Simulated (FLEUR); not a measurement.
Input and output of a self-consistent single point for GaN (P6_3mc, 4 atoms in the cell) (FLEUR).

Method: PBE, all-electron FLAPW (FLEUR), scalar-relativistic valence run with FLEUR.

The change in words: lattice scaled by 0.98. Reference geometry:
```
CELL_PARAMETERS angstrom
      3.13759     0.00000     0.00000
     -1.56879     2.71723     0.00000
      0.00000     0.00000     5.10876
ATOMIC_POSITIONS crystal
  Ga 0.66667 0.33333 0.49908
  Ga 0.33333 0.66667 0.99908
  N  0.66667 0.33333 0.87592
  N  0.33333 0.66667 0.37592
```

Reference input (self-consistent single point, DFT, PBE, all-electron FLAPW (FLEUR), scalar-relativistic valence): Kmax = 4.7 1/bohr; GmaxXC = 14.1 1/bohr; xcFunctional = pbe; jspins = 1; l_soc = F; mode = hist; fermiSmearingEnergy = 0.00183747 Htr; mesh (inpgen div1-3) = 6 6 4; inpgen gamma flag = true; Gmax = 14.1 1/bohr; numbands = 0; maxIterBroyd = 15. This run's input differs from it in these lines:

```diff
@@ -3,5 +3,5 @@
 &input film=f /
-5.9291821051 -0.0000000216 0.0000000000
--2.9645910338 5.1348223375 0.0000000000
-0.0000000000 0.0000000000 9.6541629056
+5.8105978216 0.0000000224 0.0000000000
+-2.9052989302 5.0321253135 0.0000000000
+0.0000000000 0.0000000000 9.4610801388
 1.0
@@ -45,5 +45,5 @@
          <bravaisMatrix>
-            <row-1>    5.9291821050999998    -0.0000000216000000     0.0000000000000000</row-1>
-            <row-2>   -2.9645910338000001     5.1348223375000002     0.0000000000000000</row-2>
-            <row-3>    0.0000000000000000     0.0000000000000000     9.6541629055999998</row-3>
+            <row-1>    5.8105978216000000     0.0000000224000000     0.0000000000000000</row-1>
+            <row-2>   -2.9052989301999999     5.0321253134999999     0.0000000000000000</row-2>
+            <row-3>    0.0000000000000000     0.0000000000000000     9.4610801387999999</row-3>
          </bravaisMatrix>
```

Log, with long lists cut:

```
 Iteration:     1   Distance:      29.93304215 me/bohr^3
 Iteration:     2   Distance:      26.11482955 me/bohr^3
 Iteration:     3   Distance:      10.62567860 me/bohr^3
 Iteration:     4   Distance:       5.93890352 me/bohr^3
 Iteration:     5   Distance:       4.32201962 me/bohr^3
   [... 7 lines left out ...]
 Iteration:    13   Distance:       0.00014057 me/bohr^3
 Iteration:    14   Distance:       0.00018088 me/bohr^3
 Iteration:    15   Distance:       0.00001005 me/bohr^3
 Iteration:    16   Distance:       0.00000901 me/bohr^3
 Reset of history
 Run finished successfully
 Stop message:
   Structural relaxation: new displacements generated

[file out, last iteration]
             iter=     17
[...]
          total density-effective poten   -6.3504667535E+03
          total charge density-energy d   -1.6542522909E+02
 Updated energy parameters for spin:           1
[...]
 fermi energy and band-weighting factors:

[...]
FERMIE:
          first approx. to ef    (T=0)  :   0.322074 htr   (energy of the highest occ. eigenvalue)
          number of occ. states  (T=0)  :        378
          first approx. to seigv (T=0)  :  -2.121668 htr
          sum of weights of occ. states :  18.000000
          sum of semicore charge        :   0.000000 e
FERHIS:  Fermi-Energy by histogram:
          bandgap                     :   0.093292 htr
   [... lines left out ...]
          charge neutrality (T=0)     :   0.000000    (zero if the highest occ. eigenvalue is "entirely" occupied)
 Direct bandgap for spin            1 :    9.3292394444097815E-002  Htr
 ---->    free energy=                     -3997.7838804914 htr
   [... lines left out ...]
      extrapolation for T->0
 ---->    total electron energy=           -3997.7838804914 htr
 ***** TOTAL FORCES ON ATOMS *****
 TOTAL FORCE FOR ATOM TYPE=  1  X= -2.905   Y=  1.677   Z=  4.722
                       FX_TOT= 0.000000 FY_TOT= 0.000000 FZ_TOT= 0.000809
 TOTAL FORCE FOR ATOM TYPE=  2  X= -2.905   Y=  1.677   Z= -1.174
                       FX_TOT= 0.000000 FY_TOT= 0.000000 FZ_TOT=-0.000751
```

The run converged in 16 iterations. FLEUR gives forces in its relaxation mode, with a further iteration, so its stop message speaks of a relaxation. 

The starting cell comes from a database of computed structures (which also holds hypothetical and non-ambient phases and stackings), without a prior relaxation at this level. Its lattice was rescaled by a random factor within 2.5 % of one. For this run, on top of that: lattice scaled by 0.98. Values depend on the basis (sphere radii, cutoffs, local orbitals), which need not be converged.

These are the values that this program gave, and no reference: the default basis lacks the next d shell.

Cost on one core of a shared machine: roughly 2 min.
